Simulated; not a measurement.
Start from KI in the rock salt structure (space group Fm-3m, No. 225; a = 7.0056 Å). Axes: x, y, z lie along the cube axes.

All numbers come from an electronic-structure code, PBEsol, PAW, cutoff 420 eV, no SOC.

Base values:

Electron mass: 0.32 mₑ (at Γ)
Shortest interatomic distance: 3.503 Å
Valley order: Γ 3.87 eV; X along ⟨100⟩ 4.79 eV

It is then changed as follows: the cell is stretched by 0.50 % along z with no lateral relaxation; the atoms relax in the strained cell.

Q: What happens to the electron mass, shortest interatomic distance and valley order?

A: The electron mass remains 0.32 mₑ (at Γ); the shortest interatomic distance remains 3.503 Å; the valley order (the lowest conduction-band minima on the path, energy above the VBM, named in the base's zone) goes from Γ 3.87 eV; X along ⟨100⟩ 4.79 eV to Γ 3.86 eV; X along [100] 4.80 eV; X along [001] 4.80 eV.

With I present, leaving out spin-orbit coupling can change the band edges. The levels and masses belong to the bands next to the band gap. Masses are band curvatures over ±0.01 Å⁻¹ around the edge. No phonon test of stability was made.
